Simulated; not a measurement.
Unnamed-code run on a (001) slab of SrO (cut from a parent of space group no. 225; 8 atoms in the cell): self-consistent single point.

Computed with PBEsol, PAW files made with PBE (plane waves; the unnamed code).

The change in words: vacuum of 10 angstrom (first run: 14 Å). Reference geometry:
```
CELL_PARAMETERS angstrom
      3.63043     0.00000     0.00000
     -3.63043     3.63043     0.00000
      0.00000     0.00000    21.70131
ATOMIC_POSITIONS crystal
  O  0.00000 0.50000 0.44085
  O  0.00000 0.00000 0.32256
  O  0.00000 0.50000 0.67744
  O  0.00000 0.00000 0.55915
  Sr 0.00000 0.00000 0.44085
  Sr 0.00000 0.50000 0.32256
  Sr 0.00000 0.00000 0.67744
  Sr 0.00000 0.50000 0.55915
```

Reference input (self-consistent single point, DFT, PBEsol, plane waves, PAW files made with PBE): basis.ecutwfc = 420 eV; kpoints.mp_grid.grid = 9 9 1; hamiltonian.xc = pbesol; hamiltonian.pseudopotentials = {kind: paw} (the program's default PAW files); scf.occupations.method = fermi_dirac; scf.occupations.width = 0.05 eV. This run's input differs from it in these lines:

Unnamed-code input:
```diff
@@ -5,12 +5,12 @@
     - [-3.63042800, 3.63042800, 0.00000000]
-    - [0.00000000, 0.00000000, 21.70131100]
+    - [0.00000000, 0.00000000, 17.70131800]
   atoms:
-    - { symbol: O, position: [0.00000000, 0.50000000, 0.44085400] }
-    - { symbol: O, position: [0.00000000, 0.00000000, 0.32256100] }
-    - { symbol: O, position: [0.00000000, 0.50000000, 0.67743900] }
-    - { symbol: O, position: [0.00000000, 0.00000000, 0.55915000] }
-    - { symbol: Sr, position: [0.00000000, 0.00000000, 0.44085400] }
-    - { symbol: Sr, position: [0.00000000, 0.50000000, 0.32256100] }
-    - { symbol: Sr, position: [0.00000000, 0.00000000, 0.67743900] }
-    - { symbol: Sr, position: [0.00000000, 0.50000000, 0.55915000] }
+    - { symbol: O, position: [1.00000000, 0.50000000, 0.42748900] }
+    - { symbol: O, position: [0.00000000, 0.00000000, 0.28246500] }
+    - { symbol: O, position: [1.00000000, 0.50000000, 0.71753500] }
+    - { symbol: O, position: [0.00000000, 0.00000000, 0.57251600] }
+    - { symbol: Sr, position: [0.00000000, 0.00000000, 0.42748900] }
+    - { symbol: Sr, position: [1.00000000, 0.50000000, 0.28246500] }
+    - { symbol: Sr, position: [0.00000000, 0.00000000, 0.71753500] }
+    - { symbol: Sr, position: [1.00000000, 0.50000000, 0.57251600] }
 basis:
```

Output (repeated stretches shortened):

```
SCF iter   1: F=—  HF=-16233.379386 eV  |F-HF|=—  |Δ(HF+E_count)|=         —  Δρ=1.05e-1  dr2=3.56e1  ethr=3.10e-3  ⟨swp⟩=16.4  Hψ=4453  notcnv=0
all-band conjugate gradients solve this SCF's bands
preconditioner: auto → Resta (q_TF=auto, 2.199 Å⁻¹)
SCF iter   2: F=—  HF=-16225.253177 eV  |F-HF|=—  |Δ(HF+E_count)|=    8.13e0  Δρ=7.36e-2  dr2=7.46e0  ethr=3.10e-3  ⟨swp⟩=5.1  Hψ=1643  notcnv=0  defer=45
   [... lines left out ...]
SCF iter   7: F=—  HF=-16223.547241 eV  |F-HF|=—  |Δ(HF+E_count)|=   1.45e-3  Δρ=4.19e-4  dr2=7.19e-4  ethr=3.20e-6  ⟨swp⟩=3.1  Hψ=1016  notcnv=0  defer=47
SCF iter   8: F=—  HF=-16223.547149 eV  |F-HF|=—  |Δ(HF+E_count)|=   9.23e-5  Δρ=6.30e-5  dr2=1.51e-5  ethr=1.12e-6  ⟨swp⟩=2.0  Hψ=737  notcnv=0  defer=46
SCF iter   9: F=—  HF=-16223.546811 eV  |F-HF|=—  |Δ(HF+E_count)|=   3.38e-4  Δρ=2.32e-5  dr2=1.63e-6  ethr=2.36e-8  ⟨swp⟩=2.2  Hψ=962  notcnv=0  defer=46
SCF iter  10: F=-16223.546811 eV  HF=-16223.546811 eV  |F-HF|=1.10e-8  |Δ(HF+E_count)|=   6.11e-7  Δρ=5.68e-6  dr2=9.34e-8  ethr=1.56e-10  ⟨swp⟩=19.4  Hψ=4814  notcnv=0
SCF 1 converged in 10 iterations: F = -16223.546811 eV  dr2 = 9.34e-8
Free energy (F): -16223.546811 eV
Internal energy: -16223.546811 eV  (E = F + TS)
E sigma→0 (E₀):  -16223.546811 eV
Fermi energy:    4.420800 eV
--- Forces (eV/Å), atoms counted from 1 ---
  atom   1  O      0.00000000     0.00000000    -0.20465602
  atom   2  O      0.00000000     0.00000000     0.43896402
  atom   3  O      0.00000000     0.00000000    -0.43896402
  atom   4  O      0.00000000     0.00000000     0.20465602
  atom   5  Sr     0.00000000     0.00000000    -0.12397670
  atom   6  Sr     0.00000000     0.00000000    -0.07833509
  atom   7  Sr     0.00000000     0.00000000     0.07833509
  atom   8  Sr     0.00000000     0.00000000     0.12397670
--- Stress (GPa, compression-positive) ---
       -2.480087       0.000000       0.000000
        0.000000      -2.480087       0.000000
        0.000000       0.000000      -1.327238
  P = ⅓ Tr σ = -2.0958 GPa (-20.958 kbar)
  The stress holds the Pulay correction. Without it, at fixed plane waves, as pw.x and ABINIT print it: P = -2.2354 GPa
```

The run converged in 10 iterations. Against the reference run the free energy is nearly the same (within 1 meV/atom), the largest force stays at 0.439 eV/Å and the gap on the mesh goes from 2.664 to 2.553 eV.

The starting cell has typed, rounded lattice constants, without a prior relaxation at this level. The slab is cut from that crystal, and its faces are unrelaxed. Its lattice was rescaled by up to half a per cent. Spin polarisation is off, though cut faces can carry moments; a gap of a slab can lie between surface states.
